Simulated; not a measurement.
## One-dimensional Te body, 9 atoms a period

Levels: PBE+D3(BJ) (plane waves to 420 eV, PAW); the program with PBE+D3(BJ) with spin-orbit coupling; r2SCAN (plane waves to 500 eV, PAW); the program with HSE06. Unmarked values and the geometry are of the first. Mesh 1×1×6. No spin polarisation. It repeats along c; a and b span vacuum. A hypothetical model: a bundle of three separate helical chains, each with three atoms a period. Only distortions that keep the period were free. Values not marked SOC lack spin–orbit coupling. HSE06 ran on a 1×1×3 mesh and at PBE's edge points. Buckling under compression is shut out by the short period.

```
Property                                                                                                         Result
---------------------------------------------------------  ------------------------------------------------------------
period along the axis (9 atoms)                                                                                 5.675 Å
largest distance between nuclei across the axis                                                                  6.20 Å
PBE gap                                                    1.24 eV, indirect, from k = 0.344 × 2π/c to k = 0.281 × 2π/c
electron mass along the axis (PBE)                                                                              0.75 mₑ
hole mass along the axis (PBE)                                                                                  0.35 mₑ
valence and conduction edges under the vacuum level (PBE)                                              4.87 and 3.63 eV
PBE+SOC gap at this geometry                                                                                    1.06 eV
r2SCAN gap at this geometry                                                                                     1.40 eV
HSE06 gap at this geometry                                                                                      1.83 eV
axial stiffness dF/dε                                                                                             21 nN
```

```
CELL_PARAMETERS angstrom
     17.50000     0.00000     0.00000
      0.00000    17.00000     0.00000
      0.00000     0.00000     5.67514
ATOMIC_POSITIONS crystal
  Te 0.42964 0.38587 0.00300
  Te 0.32354 0.44837 0.33301
  Te 0.32592 0.33035 0.66390
  Te 0.67280 0.38778 0.99724
  Te 0.57425 0.45247 0.33635
  Te 0.57472 0.32664 0.66637
  Te 0.55151 0.61147 0.99974
  Te 0.45104 0.66835 0.33064
  Te 0.44589 0.54813 0.66975
```
